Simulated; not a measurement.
Data:

```
CELL_PARAMETERS angstrom
      0.05463     3.23455     3.22026
      3.23455     0.05463     3.22026
      3.28918     3.28918     0.00000
ATOMIC_POSITIONS crystal
  Te 0.00000 0.00000 0.00000
  Pb 0.50000 0.50000 0.50000
```

These are PBEsol with spin-orbit coupling, rigid bands (plane waves, PAW) values and carry that method's errors. Condition of this run: uniaxial stress along [110] of -1 GPa (compression positive) (the target of the relaxation). How the cell was made: cell and atoms relaxed with PBEsol, then loaded as said.

Is this a good metal at this level?

No. No gap is resolved, and few carriers conduct, as in a semimetal or a zero-gap semiconductor. N(E_F) = 0.0168 states/eV a cell at 300 K and the Drude plasma energy along the best axis is 0.36 eV, more than an order of magnitude under that of a simple or noble metal.
